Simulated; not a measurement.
(GaP)7/(AlAs)7 wurtzite (11-20) superlattice on GaP (GaP and AlAs held in this type, which need not be the stable form), space group Pmc2_1.

```
CELL_PARAMETERS angstrom
      6.72243     0.00000     0.00000
      0.00000     6.39576     0.00000
      0.00000     0.00000    28.15158
ATOMIC_POSITIONS crystal
  Ga 0.99411 0.00614 0.00120
  P  0.00275 0.37775 0.00031
  Ga 0.67255 0.50614 0.00120
  P  0.66391 0.87775 0.00031
  Ga 0.49752 0.00519 0.06913
  P  0.50174 0.37880 0.06931
  Ga 0.16915 0.50519 0.06913
  P  0.16493 0.87880 0.06931
  Ga 0.99876 0.00490 0.13822
  P  0.00131 0.37902 0.13804
  Ga 0.66790 0.50490 0.13822
  P  0.66536 0.87902 0.13804
  Ga 0.49907 0.00484 0.20710
  P  0.50099 0.37892 0.20710
  Ga 0.16760 0.50484 0.20710
  P  0.16568 0.87892 0.20710
  Ga 0.99876 0.00490 0.27598
  P  0.00131 0.37902 0.27616
  Ga 0.66790 0.50490 0.27598
  P  0.66536 0.87902 0.27616
  Ga 0.49752 0.00519 0.34507
  P  0.50174 0.37880 0.34490
  Ga 0.16915 0.50519 0.34507
  P  0.16493 0.87880 0.34490
  Ga 0.99411 0.00614 0.41300
  P  0.00275 0.37775 0.41389
  Ga 0.67255 0.50614 0.41300
  P  0.66391 0.87775 0.41389
  Al 0.50305 0.99268 0.48434
  As 0.50825 0.37429 0.48533
  Al 0.16361 0.49268 0.48434
  As 0.15841 0.87429 0.48533
  Al 0.99871 0.99392 0.55918
  As 0.01099 0.37422 0.55905
  Al 0.66796 0.49392 0.55918
  As 0.65567 0.87422 0.55905
  Al 0.49720 0.99439 0.63300
  As 0.51195 0.37428 0.63325
  Al 0.16947 0.49439 0.63300
  As 0.15472 0.87428 0.63325
  Al 0.99666 0.99463 0.70710
  As 0.01246 0.37448 0.70710
  Al 0.67001 0.49463 0.70710
  As 0.65421 0.87448 0.70710
  Al 0.49720 0.99439 0.78120
  As 0.51195 0.37428 0.78096
  Al 0.16947 0.49439 0.78120
  As 0.15472 0.87428 0.78096
  Al 0.99871 0.99392 0.85503
  As 0.01099 0.37422 0.85515
  Al 0.66796 0.49392 0.85503
  As 0.65567 0.87422 0.85515
  Al 0.50305 0.99268 0.92986
  As 0.50825 0.37429 0.92887
  Al 0.16361 0.49268 0.92986
  As 0.15841 0.87429 0.92887
```

All values below come from PBE (plane waves to 420 eV, PAW). No spin–orbit coupling; PBE gaps are too small against experiment. Its k-point mesh 4×4×1, Fermi–Dirac width 0.01 eV.

Question: List the levels next to the gap at Γ of this cell's own (folded) zone, from the top of the valence band (the table ends after a fixed count of bands, which can cut a degenerate set).

Answer: 
```csv
band,E − E_v (eV)
v4,-0.219
v3,-0.177
v2,-0.092
v1,0.000
c1,1.211
c2,1.286
c3,1.742
c4,2.223
```
